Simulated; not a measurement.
The starting structures come from a database of crystals and need not be the phases stable at ambient conditions.

Data:

```yaml
crystal:
  lattice:
    - [4.01132, 0.00000, 0.00000]
    - [2.00566, 6.64751, 0.00000]
    - [2.00566, 0.60514, 3.42079]
  atoms:
    - { symbol: Al, position: [0.99976, 0.00072, 0.99976] }
    - { symbol: Ga, position: [0.50014, 0.49959, 0.50014] }
    - { symbol: As, position: [0.12484, 0.62547, 0.12484] }
    - { symbol: As, position: [0.62528, 0.12417, 0.62528] }
```

Space group of this cell: R3m. The cell is taken as given.

These are r2SCAN (plane waves, PAW) values and carry that method's errors.

The current runs along the normal of the first two printed vectors; no spin-orbit coupling. Scaled by the factor s: the length along the current (ions clamped). Meshes 10×10×10 and 8×6 across the current in all rows.

| s | mean pressure (GPa) | slowest mid-gap decay constant κ (1/Å) |
|---|---|---|
| 0.97 | 2.5 | ? |
| 1.00 | 0.1 | 0.081 |
| 1.03 | -2.0 | 0.070 |

Task: Take the slope of the slowest mid-gap decay constant κ against ln s from the two given rows, extrapolate to s = 0.97, and say what the run there gives.

Result: Slope = (0.070 − 0.081) / ln 1.03 = -0.372 1/Å. The line gives 0.081 + (-0.372) × ln 0.97 = 0.092 1/Å. The run gives 0.091 1/Å, 0.001 1/Å under the line, 12 % of the predicted step.
